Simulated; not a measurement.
The 1x1 (100) surface of rock-salt NbC (cut with top plane C + Nb)

The numbers are results of PBE (plane waves to 420 eV, PAW), not measurements.

Model: 32-atom slab (2x2 cell of the unreconstructed surface), 6.8 Å thick at the start (thin: gaps and levels are the slab's own), 5x5x1 mesh, Fermi-Dirac 0.1 eV, dipole correction, started from an already relaxed geometry with the top C atoms further out than the Nb atoms, 16 atoms held, the rest free to move; start symmetry kept, larger cells not searched; no spin, no spin-orbit, no U.

```yaml
work_function_of_the_top_face: 3.59 eV
cost: roughly 3 core-minutes
```
